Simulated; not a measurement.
Consider HfN in the rock salt structure (space group Fm-3m, No. 225; a = 4.5479 Å). Axes: x, y, z lie along the cube axes.

Level of theory: PBE (plane waves to 420 eV, PAW, no spin-orbit coupling).

Strains are applied to the cell and any free atomic positions relax; under stress the whole cell relaxes.

One change was made to it. Results:

```tsv
quantity	base	after
energy relative to the base (free energy F)	0 meV/atom	+2.2 meV/atom
shortest interatomic distance	2.274 Å	2.251 Å
```

**Question.** What was done to the base?
A. uniaxial stress, 3 GPa compression along x
B. isotropic strain −1.18 %
C. uniaxial strain ε_zz = −1.02 %
D. uniaxial strain ε_zz = −1.49 %
E. isotropic strain −3.36 %

**Answer.** C, uniaxial strain ε_zz = −1.02 %. For comparison, the energy relative to the base in the other runs: uniaxial strain ε_zz = −1.49 % gives +4.8 meV/atom; uniaxial stress, 3 GPa compression along x gives +0.6 meV/atom; isotropic strain −3.36 % gives +110 meV/atom; isotropic strain −1.18 % gives +13 meV/atom.

Without a gap, meshes like the base's 18×18×18 leave anisotropic stresses uncertain by several tenths of a GPa, and small strain energies with them. Beyond what the load breaks, stability against distortions was not tested. The final runs are not spin-polarised. An odd electron count without spin: HfN.

The program is a first-principles code.
